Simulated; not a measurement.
A self-consistent single point of OsO₂ (P4_2/mnm, 6 atoms in the cell) with the unnamed code.

Computed with PBEsol, default PAW files made with PBE (plane waves; the unnamed code).

```xyz
6
Lattice="4.5003 0.0000 0.0000 0.0000 4.5003 0.0000 0.0000 0.0000 3.1839" Properties=species:S:1:pos:R:3 pbc="T T T"
Os     0.0000     0.0000     0.0000
Os     2.2502     2.2502     1.5919
O      1.3865     1.3865     0.0000
O      0.8636     3.6367     1.5919
O      3.1138     3.1138     0.0000
O      3.6367     0.8636     1.5919
```

Reference input (self-consistent single point, DFT, RPBE, plane waves, default PAW files made with PBE): kpoints.mp_grid.grid = 7 7 10; hamiltonian.xc = rpbe; hamiltonian.pseudopotentials = {kind: paw} (the program's default PAW files); scf.occupations.method = cold; scf.occupations.width = 0.05 eV. This run's input differs from it in these lines:

Unnamed-code input:
```diff
@@ -16,3 +16,3 @@
 hamiltonian:
-  xc: rpbe
+  xc: pbesol
   pseudopotentials:
```

The program printed (abridged):

```
SCF iter   1: F=—  HF=-24741.172696 eV  |F-HF|=—  |Δ(HF+E_count)|=         —  Δρ=2.37e-2  dr2=2.68e-1  ethr=1.77e-3  ⟨swp⟩=5.8  Hψ=7670  notcnv=0  defer=10
all-band conjugate gradients solve this SCF's bands
preconditioner: auto → LDOS
SCF iter   2: F=—  HF=-24741.118679 eV  |F-HF|=—  |Δ(HF+E_count)|=   5.40e-2  S|Δr|=    0.00e0  Δρ=9.43e-3  dr2=2.62e-2  ethr=4.78e-4  ⟨swp⟩=2.0  Hψ=3862  notcnv=0  defer=86
SCF iter   3: F=—  HF=-24741.110200 eV  |F-HF|=—  |Δ(HF+E_count)|=   8.48e-3  S|Δr|=    0.00e0  Δρ=2.13e-3  dr2=2.15e-3  ethr=4.68e-5  ⟨swp⟩=2.0  Hψ=3424  notcnv=0  defer=86
SCF iter   4: F=—  HF=-24741.109714 eV  |F-HF|=—  |Δ(HF+E_count)|=   4.86e-4  S|Δr|=    0.00e0  Δρ=4.21e-4  dr2=9.42e-5  ethr=3.84e-6  ⟨swp⟩=2.0  Hψ=2805  notcnv=0  defer=86
SCF iter   5: F=—  HF=-24741.109624 eV  |F-HF|=—  |Δ(HF+E_count)|=   8.96e-5  S|Δr|=    0.00e0  Δρ=8.86e-5  dr2=3.99e-6  ethr=1.68e-7  ⟨swp⟩=2.0  Hψ=2919  notcnv=0  defer=86
SCF iter   6: F=-24741.109624 eV  HF=-24741.109624 eV  |F-HF|=6.58e-8  |Δ(HF+E_count)|=   7.74e-7  S|Δr|=    0.00e0  Δρ=1.41e-5  dr2=4.97e-8  ethr=1.79e-10  ⟨swp⟩=8.2  Hψ=9608  notcnv=0
SCF 1 converged in 6 iterations: F = -24741.109624 eV  dr2 = 4.97e-8
Stability not checked (fill_not_monotonic)
Free energy (F): -24741.109624 eV
Internal energy: -24741.110079 eV  (E = F + TS)
E sigma→0 (E₀):  -24741.109776 eV
Entropy (-TS):   0.000456 eV (0.076 meV/atom)
Fermi energy:    14.202296 eV
--- Forces (eV/Å), atoms counted from 1 ---
  atom   1  Os     0.00000000    -0.00000000     0.00000000
  atom   2  Os     0.00000000     0.00000000     0.00000000
  atom   3  O      0.02109705     0.02109705     0.00000000
  atom   4  O     -0.02109705     0.02109705     0.00000000
  atom   5  O     -0.02109705    -0.02109705     0.00000000
  atom   6  O      0.02109705    -0.02109705     0.00000000
--- Stress (GPa, compression-positive) ---
       -6.323955       0.000000       0.000000
        0.000000      -6.323955       0.000000
        0.000000       0.000000      -5.202162
  P = ⅓ Tr σ = -5.9500 GPa (-59.500 kbar)
  The stress holds the Pulay correction. Without it, at fixed plane waves, as pw.x and ABINIT print it: P = -6.7415 GPa
```

The run converged in 6 iterations. Against the reference run the pressure goes from 8.57 to -5.95 GPa and the largest force goes from 0.079 to 0.030 eV/Å.

The starting cell comes from a database of published, mostly measured structures (it also holds non-ambient and calculated ones), without a prior relaxation at this level. Spin-orbit coupling is off. Spin polarisation is off. With a pressure of about -6 GPa the cell is away from its equilibrium volume at this level. The unnamed code's pressure includes its estimate of the finite-basis (Pulay) stress. Without the estimate this run gives -6.74 GPa.
